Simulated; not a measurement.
BaH2, response to strain and stress

The parent structure is BaH2 (space group P-3m1, No. 164; a = 4.089 Å, c = 3.502 Å). Axes: x lies along a and z along c of the hexagonal cell.

Atoms relax in every strained cell; under biaxial strain the out-of-plane vector relaxes, under stress the whole cell.

Computed with r2SCAN+rVV10 (PAW; 500 eV plane waves; no SOC).

Notes on the quantities. energy relative to the base: free energy F.

| change | energy relative to the base | volume per atom | gap character | pressure |
|---|---|---|---|---|
| base | 0 meV/atom | 16.90 Å³ | direct at Γ | 0.00 GPa |
| biaxial strain −2.23 %, plane normal [001] | +4.0 meV/atom | 15.84 Å³ | direct at Γ | 1.23 GPa |
| biaxial strain −1.78 %, plane normal [001] | +2.5 meV/atom | 16.05 Å³ | direct at Γ | 0.96 GPa |
| biaxial strain +0.50 %, plane normal [001] | +0.2 meV/atom | 17.15 Å³ | direct at Γ | -0.26 GPa |
| biaxial strain +0.61 %, plane normal [001] | +0.3 meV/atom | 17.20 Å³ | direct at Γ | -0.31 GPa |
| biaxial strain +2.96 %, plane normal [001] | +6.7 meV/atom | 18.53 Å³ | direct at Γ | -1.30 GPa |
| biaxial strain +4.56 %, plane normal [001] | +15 meV/atom | 19.56 Å³ | direct at Γ | -1.86 GPa |
| isotropic strain +4.11 % | +13 meV/atom | 19.07 Å³ | direct at Γ | -1.77 GPa |
| 5 GPa uniaxial compression along z | +15 meV/atom | 15.19 Å³ | indirect, k = (0, 0, 0.222) in the run's primitive reciprocal basis → Γ | – |
| 1 GPa uniaxial compression along x | -109 meV/atom | 16.27 Å³ | indirect, Γ → T | – |

Relaxations keep the symmetry that start and load share; stability was not tested. Under 1 GPa along x the cell left the parent structure for another one of much lower energy, so that row shows a structural change and not an elastic response. So far from ambient conditions the real material may have changed phase. BaH2 in this structure type is a model phase that may not exist. Labels are those of the standard path for the cell's own space group.
